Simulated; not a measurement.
Subject: the formation energy of Ni2Si (P6₃/mmc) from the elements. Reaction: Si (diamond) + 2 Ni (fcc) → Ni2Si (P6₃/mmc). Negative: the products are lower in energy. The value is per atom of the solid.

Ni2Si (P6₃/mmc), 6 atoms in the cell; this is a cell from a database of computed structures that this text hasn't matched to a measured one; spin state with PBE: no moments, k-point mesh 12×12×8 on the run's own vectors.
```
Ni2Si
1.0
    3.91223     0.00000     0.00000
   -1.95611     3.38809     0.00000
    0.00000     0.00000     4.99176
Si Ni
2 4
Cartesian
  1.95611   1.12936   1.24794
  0.00000   2.25873   3.74382
  0.00000   2.25873   1.24794
  1.95611   1.12936   3.74382
  0.00000   0.00000   2.49588
  0.00000   0.00000   0.00000
```

Si (diamond, Fd-3m), 2 atoms in the cell, k-point mesh 10×10×10 on the run's own vectors. Conventional cell: a = b = c = 5.470 Å, α = β = γ = 90.00°.

Ni (fcc, Fm-3m), 1 atom in the cell; spin state with PBE: net moment 0.6 μB a cell, k-point mesh 30×30×30 on the run's own vectors. Conventional cell: a = b = c = 3.521 Å, α = β = γ = 90.00°.

Computed with an electronic-structure code (plane waves, PAW), its PAW set soft_1, cutoff 420 eV. The structures are at rest with PBE. Neutral cells; Fermi-Dirac smearing of at most 0.10 eV in the solids, energies taken to zero width. A dispersion term (D3(BJ), or D4 for r2SCAN) was computed beside these levels and is taken off wherever the name lacks it. No zero-point or thermal terms. Cells are local rest points, mostly with their start's symmetry. No search over spin orders was made beyond those shown.

Question: What is the computed value (PBE)?

Answer: -0.50 eV/atom, for Si (diamond) + 2 Ni (fcc) → Ni2Si (P6₃/mmc).

The program is a quantum-chemistry and plane-wave code.
